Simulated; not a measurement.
Take HgSe in the zinc blende structure (space group F-43m, No. 216; a = 6.260 Å) as the base. Axes: x, y, z lie along the cube axes.

Calculations: PBE/PAW, no SOC.

Base values:

```
Item        Value
--------  -------
Pressure  0.0 GPa
Band gap     zero
```

It is then changed as follows: tensor shear ε_xy = +0.86 % (engineering shear γ = 0.0172); the atoms relax in the strained cell.

Estimate the effect on the largest internal atomic displacement.

The largest internal atomic displacement comes out as 0.012 Å.

Estimate the effect on the pressure.

The pressure (mean of the normal stresses, compression positive) remains 0.0 GPa.

What does the calculation give for the energy relative to the base after the change?

The energy goes up by 0.6 meV/atom.

What happens to the band gap?

The band gap is still zero.

With Hg present, leaving out spin-orbit coupling can change the band edges. Stability against distortions was not tested. The final runs are not spin-polarised. Gaps under 0.05 eV, about the width of the smearing, are given as zero. The zero or small gap of HgSe can change with the level of theory.
